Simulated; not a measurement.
Given:

End structure of a Au slab with (111) faces (9 atoms a cell, 9 planes), at the in-plane lattice given:

```xyz
9
Lattice="2.8850 0.0000 0.0000 1.4425 2.4985 0.0000 0.0000 0.0000 36.0000" Properties=species:S:1:pos:R:3 pbc="T T T"
Au     1.4425     0.8328     7.5426
Au     2.8850     1.6657    10.0536
Au     0.0000     0.0000    12.5096
Au     1.4425     0.8328    14.9603
Au     2.8850     1.6657    17.4224
Au     0.0000     0.0000    19.8844
Au     1.4425     0.8328    22.3351
Au     2.8850     1.6657    24.7911
Au     0.0000     0.0000    27.3021
```

Slab: 9 atoms; k 12x12x1, smearing 0.1 eV, dipole-corrected; all atoms relaxed; symmetry of the start imposed; no spin, no spin-orbit, no U.

Q: What is the computed work function of the top face (PBE)?

A: 5.23 eV
